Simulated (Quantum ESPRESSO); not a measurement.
**Worked example: self-consistent single point of Tl (P6_3/mmc, 2 atoms in the cell) in Quantum ESPRESSO**

Level of theory: PBE, SSSP 1.1.2 efficiency (PBE) pseudopotentials (plane waves; Quantum ESPRESSO 7.5).

Input as run:

```fortran
&CONTROL
 calculation = 'scf',
 prefix = 'scf',
 outdir = './work',
 pseudo_dir = './',
 tprnfor = .true.,
 tstress = .true.,
/
&SYSTEM
 ibrav = 0,
 nat = 2,
 ntyp = 1,
 ecutwfc = 40,
 ecutrho = 320,
 occupations = 'smearing',
 smearing = 'gauss',
 degauss = 0.0036749,
/
&ELECTRONS
 conv_thr = 1.0e-11,
 mixing_beta = 0.7,
/
ATOMIC_SPECIES
Tl   204.3800  Tl_pbe_v1.2.uspp.F.UPF
CELL_PARAMETERS {bohr}
   3.2437264476    -5.6182990131     0.0000000000
   3.2437264476     5.6182990131     0.0000000000
   0.0000000000     0.0000000000    10.3499241599
ATOMIC_POSITIONS {angstrom}
Tl    1.7165061145    0.9910252672    1.3692360000
Tl    1.7165061145   -0.9910252672    4.1077080000
K_POINTS {automatic}
8 8 4  0 0 0
```

Log, with long lists cut:

```
     Message from routine setup:
     using ibrav=0 with symmetry is DISCOURAGED, use correct ibrav instead
     G-vector sticks info
     --------------------
     sticks:   dense  smooth     PW     G-vecs:    dense   smooth      PW
     Sum         925     463    151                36443    12923    2189

     bravais-lattice index     =            0
     lattice parameter (alat)  =       6.4875  a.u.
     unit-cell volume          =     377.2387 (a.u.)^3
     number of atoms/cell      =            2
     number of atomic types    =            1
     number of electrons       =        26.00
     number of Kohn-Sham states=           17
     kinetic-energy cutoff     =      40.0000  Ry
     charge density cutoff     =     320.0000  Ry
     scf convergence threshold =      1.0E-11
     mixing beta               =       0.7000
     number of iterations used =            8  plain     mixing
     Exchange-correlation= SLA  PW   PBE  PBE
                           (   1   4   3   4   0   0   0)

     crystal axes: (cart. coord. in units of alat)
               a(1) = (   0.500000  -0.866025   0.000000 )
               a(2) = (   0.500000   0.866025   0.000000 )
               a(3) = (   0.000000   0.000000   1.595376 )

     reciprocal axes: (cart. coord. in units 2 pi/alat)
               b(1) = (  1.000000 -0.577350  0.000000 )
               b(2) = (  1.000000  0.577350 -0.000000 )
               b(3) = ( -0.000000  0.000000  0.626812 )

     ./Tl_pbe_v1.2.uspp.F.UPF
     Pseudo is Ultrasoft + core correction, Zval = 13.0
     Using radial grid of  899 points,  6 beta functions with:
     Q(r) pseudized with  6 coefficients,  rinner =    1.100   1.100   1.100
                                                       1.100   1.100

     atomic species   valence    mass     pseudopotential
     Tl               13.00   204.38000     Tl( 1.00)

     24 Sym. Ops., with inversion, found (12 have fractional translation)

   Cartesian axes

     site n.     atom                  positions (alat units)
         1        Tl     tau(   1) = (   0.5000000   0.2886751   0.3988439  )
         2        Tl     tau(   2) = (   0.5000000  -0.2886751   1.1965317  )

     number of k points=    30  Gaussian smearing, width (Ry)=  0.0037
                       cart. coord. in units 2pi/alat
        k(    1) = (   0.0000000   0.0000000   0.0000000), wk =   0.0078125
        k(    2) = (   0.0000000   0.0000000   0.1567029), wk =   0.0156250
        k(    3) = (   0.0000000   0.0000000  -0.3134058), wk =   0.0078125
   [... 27 lines left out ...]

     Dense  grid:    36443 G-vectors     FFT dimensions: (  40,  40,  60)

     Smooth grid:    12923 G-vectors     FFT dimensions: (  27,  27,  48)

     Initial potential from superposition of free atoms

     starting charge      25.9903, renormalised to      26.0000

     negative rho (up, down):  9.856E-02 0.000E+00

     Self-consistent Calculation

     iteration #  1     ecut=    40.00 Ry     beta= 0.70
     Davidson diagonalization with overlap
     ethr =  1.00E-02,  avg # of iterations =  2.9

     Threshold (ethr) on eigenvalues was too large:
     Diagonalizing with lowered threshold

     Davidson diagonalization with overlap
     ethr =  3.55E-05,  avg # of iterations =  7.5

     negative rho (up, down):  9.918E-02 0.000E+00

     total energy              =    -289.91069420 Ry
     estimated scf accuracy    <       0.01093674 Ry

     iteration #  2     ecut=    40.00 Ry     beta= 0.70
     Davidson diagonalization with overlap
     ethr =  4.21E-05,  avg # of iterations =  2.4

     negative rho (up, down):  9.995E-02 0.000E+00

     total energy              =    -289.91426762 Ry
     estimated scf accuracy    <       0.00085696 Ry

     iteration #  3     ecut=    40.00 Ry     beta= 0.70
     Davidson diagonalization with overlap
     ethr =  3.30E-06,  avg # of iterations =  2.0

     negative rho (up, down):  1.005E-01 0.000E+00

     total energy              =    -289.91429987 Ry
     estimated scf accuracy    <       0.00007740 Ry

   [... 6 blocks of this kind left out ...]

     iteration # 10     ecut=    40.00 Ry     beta= 0.70
     Davidson diagonalization with overlap
     ethr =  3.96E-11,  avg # of iterations =  2.9

     negative rho (up, down):  1.004E-01 0.000E+00

     total energy              =    -289.91434175 Ry
     estimated scf accuracy    <          1.8E-09 Ry

     iteration # 11     ecut=    40.00 Ry     beta= 0.70
     Davidson diagonalization with overlap
     ethr =  7.04E-12,  avg # of iterations =  2.2

     negative rho (up, down):  1.004E-01 0.000E+00

     End of self-consistent calculation

          k = 0.0000 0.0000 0.0000 (  1641 PWs)   bands (ev):

    -0.7694  -0.5166  -0.4996  -0.4996  -0.4430  -0.4430  -0.3782  -0.3782
    -0.0183  -0.0183   0.8817   6.0082   8.1601  19.1902  19.1902  21.3217
    21.3217

          k = 0.0000 0.0000 0.1567 (  1623 PWs)   bands (ev):

    -0.7232  -0.5400  -0.5400  -0.5344  -0.4778  -0.4778  -0.2755  -0.2755
    -0.0435  -0.0435   1.2383   4.2095  10.6500  18.9545  19.4649  19.4649
    20.9904

   [... 28 blocks of this kind left out ...]

     the Fermi energy is    11.1390 ev

!    total energy              =    -289.91434175 Ry
     estimated scf accuracy    <          6.9E-12 Ry
     smearing contrib. (-TS)   =      -0.00030280 Ry
     internal energy E=F+TS    =    -289.91403895 Ry

     The total energy is F=E-TS. E is the sum of the following terms:
     one-electron contribution =     -36.68285070 Ry
     hartree contribution      =      41.21799948 Ry
     xc contribution           =    -124.24369554 Ry
     ewald contribution        =    -170.20549220 Ry

     convergence has been achieved in  11 iterations

     negative rho (up, down):  1.004E-01 0.000E+00

     Forces acting on atoms (cartesian axes, Ry/au):

     atom    1 type  1   force =     0.00000000    0.00000000    0.00000000
     atom    2 type  1   force =    -0.00000000   -0.00000000    0.00000000

     Total force =     0.000000     Total SCF correction =     0.000000

     negative rho (up, down):  1.004E-01 0.000E+00
          total   stress  (Ry/bohr**3)                   (kbar)     P=       32.09
   0.00022182  -0.00000000   0.00000000           32.63       -0.00        0.00
   0.00000000   0.00022182  -0.00000000            0.00       32.63       -0.00
  -0.00000000   0.00000000   0.00021086           -0.00        0.00       31.02

   JOB DONE.
```

The run converged in 11 iterations.

The starting cell has typed, rounded lattice constants, without a prior relaxation at this level. Its lattice was rescaled by a random factor within 2.5 % of one. With a pressure of about 3 GPa the cell is away from its equilibrium volume at this level.

Cost on one core of a shared machine: roughly 30 s.
